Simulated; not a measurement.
**HgS under a change: biaxial strain −1.25 %, plane normal [111], relaxed out of plane**

The reference is HgS in the zinc blende structure (space group F-43m, No. 216; a = 5.992 Å). Axes: x, y, z lie along the cube axes.

The change: compressive biaxial strain of 1.25 % in the plane normal to [111], as in epitaxy on a mismatched substrate; the out-of-plane cell vector and the atoms relax.

Calculations: PBE/PAW, no spin-orbit coupling. Settings: 10×10×10 k-points, 0.05 eV Fermi–Dirac smearing.

| quantity | base | changed | shift |
|---|---|---|---|
| volume per atom | 26.89 Å³ | 26.50 Å³ | -0.39 Å³ |
| space group | F-43m (No. 216) | R3m (No. 160) | – |
| shortest interatomic distance | 2.594 Å | 2.580 Å | -0.0148 Å |
| energy relative to the base (free energy F) | 0 meV/atom | +2.3 meV/atom | +2.3 meV/atom |
| pressure (mean of the normal stresses, compression positive) | 0.0 GPa | 0.7 GPa | +0.7 GPa |
| band gap | zero | zero | – |
| out-of-plane strain (rough) | – | +1.06 % | – |

Final structure (turned so that z lies along the plane normal):

```yaml
crystal:
  lattice:
    - [4.18372, 0.00000, 0.00000]
    - [2.09186, 3.62321, 0.00000]
    - [2.09186, -1.20774, 3.49607]
  atoms:
    - { symbol: Hg, position: [0.99596, 0.00202, 0.00606] }
    - { symbol: S, position: [0.50404, 0.24798, 0.74394] }
```

The mesh was chosen for an insulator and is coarse for the gapless case. Without a gap, meshes like the base's 10×10×10 leave anisotropic stresses uncertain by several tenths of a GPa, and small strain energies with them. Spin-orbit coupling, missing from the scalar runs, can matter with Hg. Whether these cells are dynamically stable was not tested. The final runs are not spin-polarised. The zero or small gap of HgS can change with the level of theory.
